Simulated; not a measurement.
GaCuSe2: pressure series

The parent structure is GaCuSe₂ in the chalcopyrite structure (space group I-42d, No. 122).

```
CELL_PARAMETERS angstrom
     -2.75419     2.75419     5.48075
      2.75419    -2.75419     5.48075
      2.75419     2.75419    -5.48075
ATOMIC_POSITIONS crystal
  Ga 0.50000 0.50000 0.00000
  Ga 0.25000 0.75000 0.50000
  Cu 0.00000 0.00000 0.00000
  Cu 0.75000 0.25000 0.50000
  Se 0.87500 0.88412 0.50912
  Se 0.11588 0.62500 0.99088
  Se 0.37500 0.36588 0.49088
  Se 0.63412 0.12500 0.00912
```

Cell and atoms are relaxed at each pressure.

Calculations: LDA (plane waves to 420 eV, PAW, scalar-relativistic without spin-orbit coupling).

```json
[
 {"change": "base", "band gap": "0.17 eV", "electron mass": "–", "density": "5.82 g/cm³", "shortest interatomic distance": "2.353 Å"},
 {"change": "pressure 0.9 GPa", "band gap": "0.22 eV", "electron mass": "–", "density": "5.88 g/cm³", "shortest interatomic distance": "2.343 Å"},
 {"change": "pressure 2.1 GPa", "band gap": "0.28 eV", "electron mass": "0.035 mₑ along c, 0.043 mₑ across (at Γ)", "density": "5.97 g/cm³", "shortest interatomic distance": "2.332 Å"},
 {"change": "pressure 4.5 GPa", "band gap": "0.40 eV", "electron mass": "0.046 mₑ along c, 0.053 mₑ across (at Γ)", "density": "6.12 g/cm³", "shortest interatomic distance": "2.311 Å"},
 {"change": "pressure 9 GPa", "band gap": "0.61 eV", "electron mass": "0.063 mₑ along c, 0.069 mₑ across (at Γ)", "density": "6.38 g/cm³", "shortest interatomic distance": "2.279 Å"}
]
```

Load acts through the strain it causes; cell and atoms are relaxed under it. Effective masses come from finite differences of ±0.01 Å⁻¹. No phonon test of stability was made. Competing high-pressure phases were not computed. All final runs are without spin polarisation. A zero or small gap of GaCuSe2 can be the functional's error rather than a property of the material.

The program is a quantum-chemistry and plane-wave code.
